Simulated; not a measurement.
```yaml
crystal:
  lattice:
    - [3.93647, 0.00000, 0.00000]
    - [0.00000, 3.93647, 0.00000]
    - [0.00000, 0.00000, 34.48712]
  atoms:
    - { symbol: Ca, position: [0.00000, 0.00000, 0.00177] }
    - { symbol: O, position: [0.50000, 0.50000, 0.99739] }
    - { symbol: Ti, position: [0.50000, 0.50000, 0.05492] }
    - { symbol: O, position: [0.50000, 0.00000, 0.05217] }
    - { symbol: O, position: [0.00000, 0.50000, 0.05217] }
    - { symbol: Ca, position: [0.00000, 0.00000, 0.11441] }
    - { symbol: O, position: [0.50000, 0.50000, 0.10939] }
    - { symbol: Ti, position: [0.50000, 0.50000, 0.16696] }
    - { symbol: O, position: [0.50000, 0.00000, 0.16437] }
    - { symbol: O, position: [0.00000, 0.50000, 0.16437] }
    - { symbol: Ca, position: [0.00000, 0.00000, 0.22643] }
    - { symbol: O, position: [0.50000, 0.50000, 0.22151] }
    - { symbol: Ti, position: [0.50000, 0.50000, 0.27914] }
    - { symbol: O, position: [0.50000, 0.00000, 0.27658] }
    - { symbol: O, position: [0.00000, 0.50000, 0.27658] }
    - { symbol: Ca, position: [0.00000, 0.00000, 0.33779] }
    - { symbol: O, position: [0.50000, 0.50000, 0.33360] }
    - { symbol: Ti, position: [0.50000, 0.50000, 0.39125] }
    - { symbol: O, position: [0.50000, 0.00000, 0.38856] }
    - { symbol: O, position: [0.00000, 0.50000, 0.38856] }
    - { symbol: Sr, position: [0.00000, 0.00000, 0.44871] }
    - { symbol: O, position: [0.50000, 0.50000, 0.44667] }
    - { symbol: V, position: [0.50000, 0.50000, 0.50397] }
    - { symbol: O, position: [0.50000, 0.00000, 0.50287] }
    - { symbol: O, position: [0.00000, 0.50000, 0.50287] }
    - { symbol: Sr, position: [0.00000, 0.00000, 0.55889] }
    - { symbol: O, position: [0.50000, 0.50000, 0.55826] }
    - { symbol: V, position: [0.50000, 0.50000, 0.61343] }
    - { symbol: O, position: [0.50000, 0.00000, 0.61337] }
    - { symbol: O, position: [0.00000, 0.50000, 0.61337] }
    - { symbol: Sr, position: [0.00000, 0.00000, 0.66900] }
    - { symbol: O, position: [0.50000, 0.50000, 0.66882] }
    - { symbol: V, position: [0.50000, 0.50000, 0.72409] }
    - { symbol: O, position: [0.50000, 0.00000, 0.72386] }
    - { symbol: O, position: [0.00000, 0.50000, 0.72386] }
    - { symbol: Sr, position: [0.00000, 0.00000, 0.77925] }
    - { symbol: O, position: [0.50000, 0.50000, 0.77867] }
    - { symbol: V, position: [0.50000, 0.50000, 0.83431] }
    - { symbol: O, position: [0.50000, 0.00000, 0.83408] }
    - { symbol: O, position: [0.00000, 0.50000, 0.83408] }
    - { symbol: Sr, position: [0.00000, 0.00000, 0.89032] }
    - { symbol: O, position: [0.50000, 0.50000, 0.88928] }
    - { symbol: V, position: [0.50000, 0.50000, 0.94453] }
    - { symbol: O, position: [0.50000, 0.00000, 0.94431] }
    - { symbol: O, position: [0.00000, 0.50000, 0.94431] }
```

All values below come from PBE (plane waves to 420 eV, PAW). Spin–orbit coupling is left out; the runs are not spin-polarised. Its k-point mesh 9×9×1, Fermi–Dirac width 0.05 eV.

This cell holds two materials in layers. Name them, and give its main results.

A (001) superlattice of 4 unit cells of CaTiO3 and 5 of SrVO3 (both in the cubic perovskite type), in-plane lattice that of SrTiO3; the cell holds Ca4O27Ti4Sr5V5 (CaTiO3 held in this type, which need not be the stable form; untilted, as the cell's symmetry holds it, where a distortion can lie lower; ending in P4mm with a mean c/a of 0.97, so no longer cubic).
```
Quantity                                                                                   Value
-------------------------------------------------------------------------  ---------------------
strain of bulk CaTiO3 held on this lattice, in plane and along the normal  +1.40 %, then -0.79 %
strain of bulk SrVO3 held on this lattice, in plane and along the normal   +2.03 %, then -1.38 %
slope of the mean potential energy in CaTiO3                                      -3.3 MV/cm × e
slope of the mean potential energy in SrVO3                                       +0.2 MV/cm × e
```
